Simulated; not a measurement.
AlB2-type YB2: properties by level of theory

```
level (code)     lattice constant a (Å)  c axis length (Å)
---------------  ----------------------  -----------------
LDA                        [?]              3.802
PBEsol                     [?]              3.824
PBE-D4                   3.269                [?]
```

### Question
What belongs in the gaps?

### Answer

- LDA, lattice constant a (Å): 3.246
- PBEsol, lattice constant a (Å): 3.273
- PBE-D4, c axis length (Å): 3.815

The program's density-functional and Hartree–Fock values are scalar-relativistic unless marked +SOC, with PAW data made under PBE.

Static lattice: no zero-point or thermal effects.
